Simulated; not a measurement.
Start of a relaxation of (CsPbCl3)2/(CsPbBr3)1 cubic perovskite (001) superlattice on CsPbCl3 (CsPbCl3 and CsPbBr3 held in this type, which need not be the stable form; untilted, as the cell's symmetry holds it, where a distortion can lie lower):

```
CELL_PARAMETERS angstrom
      5.73320     0.00000     0.00000
      0.00000     5.73320     0.00000
      0.00000     0.00000    17.65887
ATOMIC_POSITIONS crystal
  Cs 0.00000 0.00000 0.00000
  Cl 0.50000 0.50000 0.00000
  Pb 0.50000 0.50000 0.16233
  Cl 0.50000 0.00000 0.16233
  Cl 0.00000 0.50000 0.16233
  Cs 0.00000 0.00000 0.32466
  Cl 0.50000 0.50000 0.32466
  Pb 0.50000 0.50000 0.48700
  Cl 0.50000 0.00000 0.48700
  Cl 0.00000 0.50000 0.48700
  Cs 0.00000 0.00000 0.65583
  Br 0.50000 0.50000 0.65583
  Pb 0.50000 0.50000 0.83117
  Br 0.50000 0.00000 0.83117
  Br 0.00000 0.50000 0.83117
```

All values below come from PBE (plane waves to 420 eV, PAW). Spin–orbit coupling is left out. Its k-point mesh 4×4×2, Fermi–Dirac width 0.01 eV.

Held fixed: cell quantities a, b, angles; free forces relaxed under 0.02 eV/Å.

Task: What does it relax into, and how much energy is released?

Result: The energy falls by 0.020 eV, and the end has space group P4mm, which the start had and the run cannot lower.

```
CELL_PARAMETERS angstrom
      5.73320     0.00000     0.00000
      0.00000     5.73320     0.00000
      0.00000     0.00000    17.57331
ATOMIC_POSITIONS crystal
  Cs 0.00000 0.00000 0.00253
  Cl 0.50000 0.50000 0.99797
  Pb 0.50000 0.50000 0.16080
  Cl 0.50000 0.00000 0.16150
  Cl 0.00000 0.50000 0.16150
  Cs 0.00000 0.00000 0.32512
  Cl 0.50000 0.50000 0.32430
  Pb 0.50000 0.50000 0.48680
  Cl 0.50000 0.00000 0.48529
  Cl 0.00000 0.50000 0.48529
  Cs 0.00000 0.00000 0.65287
  Br 0.50000 0.50000 0.65903
  Pb 0.50000 0.50000 0.83350
  Br 0.50000 0.00000 0.83298
  Br 0.00000 0.50000 0.83298
```
